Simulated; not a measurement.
Structures of equal composition on the (0001) surface of 4H silicon carbide (Si plane on top): 2x2 Si adatom at H3; 2x2 Si adatom at T1; 2x2 Si adatom at T4. The slabs share one bottom face, and each structure is named by its start. These are constructed structures in small cells; real faces may alloy, dewet or reconstruct in larger ones, and not all known structures of the face are among them. Slabs of about 10 Å with all that they carry, Fermi-Dirac smearing of 0.025 eV. Bottom of the slabs: H caps. Relaxed from the named starts with such symmetry as they have, on meshes of like density; energies extrapolated to zero smearing; no spin-orbit coupling, no U. Spin-polarised runs, if any, are marked in brackets, and their order is one that fits the cell; the others ran without spin. Where a second, spin-polarised start was run, the lower counts.

Host crystal: 4H silicon carbide, with a band gap (PBE, scalar-relativistic without spin-orbit coupling).

Computed with PBE (plane waves to 420 eV, PAW).

Problem. Order them by energy per 1x1 cell (lowest first) at the level PBE.

Solution. 2x2 Si adatom at H3 (0.000 eV), 2x2 Si adatom at T4 (0.028 eV), 2x2 Si adatom at T1 (0.615 eV [spin start, no net moment])
